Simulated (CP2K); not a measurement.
Input and output of a self-consistent single point for CaSi3Pt (I4mm, 5 atoms in the cell) (CP2K).

Method of the run: LDA (Pade form), GPW, DZVP-MOLOPT-SR-GTH basis, GTH-PADE potentials (GTH_POTENTIALS) (CP2K).

The change in words: lattice scaled by 0.98. Reference geometry:
```yaml
crystal:
  lattice:
    - [5.75936, 0.00000, 0.00000]
    - [2.65222, 5.11233, 0.00000]
    - [-4.20579, -2.55617, 2.99125]
  atoms:
    - { symbol: Ca, position: [0.00201, 0.00201, 0.00000] }
    - { symbol: Si, position: [0.40241, 0.40241, 0.00000] }
    - { symbol: Si, position: [0.26136, 0.76136, 0.50000] }
    - { symbol: Si, position: [0.76136, 0.26136, 0.50000] }
    - { symbol: Pt, position: [0.64427, 0.64427, 0.00000] }
```

Reference input (self-consistent single point, DFT LDA (Pade form), GPW, DZVP-MOLOPT-SR-GTH basis, GTH-PADE potentials (GTH_POTENTIALS)): CUTOFF = 500 Ry; REL_CUTOFF = 50 Ry; SMEAR/METHOD = FERMI_DIRAC; ELECTRONIC_TEMPERATURE = 1578.21 K; KPOINTS/SCHEME = MONKHORST-PACK 9 9 9; XC_FUNCTIONAL = PADE; Ca/BASIS_SET = DZVP-MOLOPT-SR-GTH-q10; Ca/POTENTIAL = GTH-PADE-q10; Si/BASIS_SET = DZVP-MOLOPT-SR-GTH-q4; Si/POTENTIAL = GTH-PADE-q4; Pt/BASIS_SET = DZVP-MOLOPT-SR-GTH-q18; Pt/POTENTIAL = GTH-PADE-q18. This run's input differs from it in these lines:

```diff
@@ -63,5 +63,5 @@
     &CELL
-      A 5.75935700 0.00000000 0.00000000
-      B 2.65222100 5.11232900 0.00000000
-      C -4.20578900 -2.55616500 2.99124600
+      A 5.64416900 0.00000000 0.00000000
+      B 2.59917800 5.01008200 0.00000000
+      C -4.12167300 -2.50504100 2.93142000
       PERIODIC XYZ
@@ -69,7 +69,7 @@
     &COORD
-      Ca       0.01690727     0.01027578     0.00000000
-      Si       3.38490310     2.05725231     0.00000000
-      Si       1.42166603     2.61424031     1.49562300
-      Si       2.97523403     0.05807581     1.49562300
-      Pt       5.41932736     3.29372020     0.00000000
+      Ca       0.01656913     0.01007026     0.00000000
+      Si       3.31720527     2.01610710     0.00000000
+      Si       1.39323367     2.56195553     1.46571000
+      Si       2.91572917     0.05691453     1.46571000
+      Pt       5.31094117     3.22784553     0.00000000
     &END COORD
```

Output, abridged:

```
 SCF WAVEFUNCTION OPTIMIZATION

  Step     Update method      Time    Convergence         Total energy    Change
     1 NoMix/Diag. 0.30E+00      -     1.72081526      -170.6142963453 -1.71E+02
     2 Broy./Diag. 0.30E+00      -     0.07159584      -171.7609026065 -1.15E+00
     3 Broy./Diag. 0.30E+00      -     0.05494384      -170.4677172087  1.29E+00
     4 Broy./Diag. 0.30E+00      -     0.02477674      -169.5297253241  9.38E-01
     5 Broy./Diag. 0.30E+00      -     0.01051630      -169.4175165966  1.12E-01
     6 Broy./Diag. 0.30E+00      -     0.00390588      -169.5206137463 -1.03E-01
   [... 8 lines left out ...]
    15 Broy./Diag. 0.30E+00      -     0.00000079      -169.4964119688  4.51E-06
    16 Broy./Diag. 0.30E+00      -     0.00000043      -169.4964110883  8.80E-07
    17 Broy./Diag. 0.30E+00      -     0.00000011      -169.4964107992  2.89E-07
    18 Broy./Diag. 0.30E+00      -     0.00000006      -169.4964105401  2.59E-07
  *** SCF run converged in    18 steps ***

  Overlap energy of the core charge distribution:               0.00000000195597
  Self energy of the core charge distribution:               -285.90340024463410
  Core Hamiltonian energy:                                     64.65499697749064
  Hartree energy:                                              72.26327840409249
  Exchange-correlation energy:                                -20.50826165167912
  Electronic entropic energy:                                  -0.00302402717469
  Fermi energy:                                                 0.36619054008024

  Total energy:                                              -169.49641054009084
  Total energy (extrapolated to T->0):                       -169.49489852650350

                     Mulliken Population Analysis

   [... lines left out ...]

 STRESS| Analytical stress tensor [bar]
 STRESS|                        x                   y                   z
 STRESS|      x       -2.41430249311E+04  -1.03685948106E+04  -1.88402227293E-01
 STRESS|      y       -1.03685948106E+04  -1.33849274926E+04  -3.74118598359E-02
 STRESS|      z       -1.88402227293E-01  -3.74118598359E-02  -7.08268957604E+03
 STRESS| 1/3 Trace                                            -1.48702139999E+04
```

The run converged in 18 iterations. Against the reference run the free energy falls by 30.1 meV/atom, the pressure goes from -7.47 to -1.49 GPa and the largest force goes from 0.563 to 0.642 eV/Å.

The starting cell comes from a database of computed structures (which also holds hypothetical and non-ambient phases and stackings), without a prior relaxation at this level. For this run, on top of that: lattice scaled by 0.98. Spin polarisation is off. Values carry the incompleteness of an atom-centred basis.

Cost on one core of a shared machine: roughly 2 min.
